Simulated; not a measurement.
Consider this model of amorphous Ga20La8S42.

```xyz
70
Lattice="12.2998 0.1856 0.3316 0.1856 11.6818 -0.2185 0.3316 -0.2185 11.5858" Properties=species:S:1:pos:R:3 pbc="T T T"
Ga     7.6082     2.2939     9.7000
Ga     1.1079     5.2521    10.8674
Ga     4.8251    11.0252     4.2205
Ga    11.7370     1.8522     4.3640
Ga     4.7814    11.2092     0.8073
Ga    11.9221    10.5801     5.4476
Ga     7.0417     4.6463     6.9482
Ga    11.4611     0.2158    10.6840
Ga     8.3488    10.3522     9.2641
Ga     0.8984     1.8674     7.8599
Ga     6.5916    11.2475     6.6667
Ga     2.9529     0.0064    10.0703
Ga     8.1424     0.1592     0.7127
Ga     2.6786     2.2394     2.6093
Ga     0.1855     6.3927     1.4151
Ga     9.2595     4.6177     3.1153
Ga     5.6739     8.1591     6.3828
Ga    11.3376    10.3064     2.3959
Ga     4.0961     4.7049     0.1911
Ga    10.7259     5.1089     8.2937
La     3.7492     4.3475     8.2303
La     6.3824     2.6703     3.9773
La    11.8741     8.2962     9.4063
La     0.9865     5.7636     4.9268
La     2.3950     8.7596     0.2651
La     7.7775     6.0244    10.5182
La     5.1099     6.6344     3.0980
La     9.4068     7.6035     5.6011
S      6.6068     0.3996     9.0232
S     11.2110     5.5071    10.4643
S      5.9419     6.4320     7.9990
S      9.9918    10.1233     4.2213
S      4.3060     3.8695     2.2740
S     12.1026     2.2621    10.1243
S      8.1620     9.4903    11.3278
S      9.0728     1.8814    11.2568
S     10.5236    10.8008     8.7977
S     12.2563     8.5566     6.4699
S     10.3926     0.3238     1.3201
S     11.6352     1.0941     6.5881
S      1.1135     4.0878     7.3214
S      9.5295     2.4453     3.7288
S     11.7444     8.6691     0.8766
S      2.0090     7.1394     2.6425
S      2.5867     3.5485    10.8501
S      0.7606    11.2012     3.2154
S      2.1633     6.8622     9.5324
S      4.7369    10.0552    10.3324
S      0.7351     3.2990     3.1137
S      5.9428     3.8199    10.1818
S      4.4042     9.6281     2.4499
S      7.5316     5.2336     4.7982
S      7.0474    11.6820     4.5154
S      7.6128     5.1911     1.6338
S      4.7753     6.9008     0.1911
S     10.7473     5.0673     6.0844
S      4.4755    10.2238     6.4268
S      8.6533     3.8877     8.4209
S      6.8575     8.3262     4.4519
S      5.7031     2.8574     6.7451
S      3.0953     1.2498     8.1978
S      9.4261     7.1825     8.4565
S      3.8572     5.2310     5.3386
S      6.2046     0.9864     1.5686
S      3.5343     7.2836     5.6052
S      3.6127     1.3935     4.4974
S     10.8560     6.2667     3.3383
S      7.7656     9.3749     7.2911
S      1.2828    10.3414     9.9206
S      2.5777     0.6962     0.8847
```

These are PBE-D3(BJ), scalar-relativistic without spin-orbit coupling (plane waves to 420 eV, PAW) values and carry that method's errors.

A CHGNet melt-quench gave the starting glass, which DFT then relaxed. The hot cell started wider than the set density and was brought back towards it in steps. It is the lowest in DFT energy of 3 quenches. It is a model cell: composition and starting density were chosen by hand, and all elements were melted together. The geometry includes D3(BJ) dispersion. Its density started from a set value of 3.31 and ended at 3.85 g/cm³. Cooling (nominally 66 K/ps over its main leg) ran many orders faster than in experiment, which tends to leave more defects and strain. A cell of this size samples the disorder only roughly. Volume and shape were free in the relaxation.

Neighbours within Ga-Ga 2.93 Å, Ga-La 4.06 Å, Ga-S 2.70 Å, La-La 5.12 Å, La-S 3.40 Å, S-S 2.39 Å count as neighbours. Coordination numbers and angles here take in all of these pairs, also the Ga-La and La-La contacts, which are distances between cations and not chemical bonds.

### Question
Give the coordination numbers, mean bond lengths and angles.

### Answer

Counting cation contacts as well as bonds to S, the mean coordination of Ga is 5.50 (4 with 4, 9 with 5, 2 with 6, 3 with 7, 2 with 8) and the mean coordination of La comes out as 14.12 (1 with 12, 1 with 13, 4 with 14, 2 with 16). The mean coordination of S is 3.36 (3 with 2, 22 with 3, 16 with 4, 1 with 5). The mean Ga-S bond comes out as 2.318 Å (spread 0.069 Å, 79 counted) and the mean La-S bond is 2.992 Å (spread 0.115 Å, 60 counted). The mean Ga-La contact is 3.768 Å (spread 0.164 Å, 29 counted) and the mean La-La contact comes out as 4.621 Å (spread 0.283 Å, 12 counted). With the cation contacts included, the angle between neighbours at Ga comes out as mean 98.7°, spread 30.2° and the angle at La is mean 94.3°, spread 36.7°. The angle at S comes out as mean 105.5°, spread 21.4°.
